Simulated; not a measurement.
Take W in the fcc (Cu type) structure (space group Fm-3m, No. 225) as the base.

```
W
1.0
    0.00000     1.99880     1.99880
    1.99880     0.00000     1.99880
    1.99880     1.99880     0.00000
W
1
Cartesian
  0.00000   0.00000   0.00000
```

The other end (x = 1) is Pt in the fcc (Cu type) structure (space group Fm-3m, No. 225): 15.04 Å³/atom, gap zero.

Computed with PBEsol, scalar-relativistic without spin-orbit coupling.

For the base:

Volume per atom: 15.97 Å³

One thing is altered: a fraction x = 0.5 of the W sites is given to Pt, ordered in a cell of 4 atoms (starting symmetry Pmmn) and fully relaxed.

Starting cell:

```yaml
crystal:
  lattice:
    - [0.00000, -1.97916, -1.97916]
    - [-3.95833, 0.00000, 0.00000]
    - [0.00000, 3.95833, -3.95833]
  atoms:
    - { symbol: W, position: [0.00000, 0.00000, 0.00000] }
    - { symbol: W, position: [0.50000, 0.50000, 0.75000] }
    - { symbol: Pt, position: [0.00000, 0.00000, 0.50000] }
    - { symbol: Pt, position: [0.50000, 0.50000, 0.25000] }
```

Task: Predict the new mixing energy.

Result: The mixing energy is -0.41 eV/atom (to 0.01 eV only: unlike meshes or grids).

Task: Predict the new volume per atom.

Result: The volume per atom falls by 0.72 Å³ (15.97 Å³ → 15.25 Å³).

These are small ordered cells, not random alloys; other orderings at the same x differ. No phonon test of stability was made. The final runs are not spin-polarised. This is not the structure that W has at room temperature and ambient pressure.
